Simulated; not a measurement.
**A computed series for Ta2O5: pressure series**

Take Ta2O5 (space group Pmmm, No. 47; a = 3.670 Å, b = 3.859 Å, c = 6.433 Å; a cell from a computed database, its experimental status unchecked) as the base.

Cell and atoms are relaxed at each pressure.

Level of theory: PBEsol, PAW, cutoff 420 eV, spin-orbit coupling left out.

Notes on the quantities. enthalpy: H = E + PV relative to the base's energy.

```json
[
 {"case": "base", "volume per atom": "13.02 Å³", "enthalpy": "–", "band gap": "0.32 eV"},
 {"case": "pressure −1 GPa", "volume per atom": "13.08 Å³", "enthalpy": "-0.08 eV/atom", "band gap": "0.32 eV"},
 {"case": "pressure 0.3 GPa", "volume per atom": "13.00 Å³", "enthalpy": "+0.02 eV/atom", "band gap": "0.32 eV"},
 {"case": "pressure 0.7 GPa", "volume per atom": "12.97 Å³", "enthalpy": "+0.06 eV/atom", "band gap": "0.33 eV"},
 {"case": "pressure 1.5 GPa", "volume per atom": "12.92 Å³", "enthalpy": "+0.12 eV/atom", "band gap": "0.33 eV"},
 {"case": "pressure 3 GPa", "volume per atom": "12.84 Å³", "enthalpy": "+0.24 eV/atom", "band gap": "0.33 eV"},
 {"case": "pressure 5 GPa", "volume per atom": "12.72 Å³", "enthalpy": "+0.40 eV/atom", "band gap": "0.34 eV"},
 {"case": "pressure 7.5 GPa", "volume per atom": "12.59 Å³", "enthalpy": "+0.60 eV/atom", "band gap": "0.35 eV"}
]
```

Spin-orbit coupling, missing from the scalar runs, can matter with Ta. Load acts through the strain it causes; cell and atoms are relaxed under it. The small gaps belong to this seven-atom Pmmm cell at the PBEsol level, which underestimates gaps; real Ta2O5 is a wide-gap insulator. Whether these cells are dynamically stable was not tested. Competing high-pressure phases were not computed.
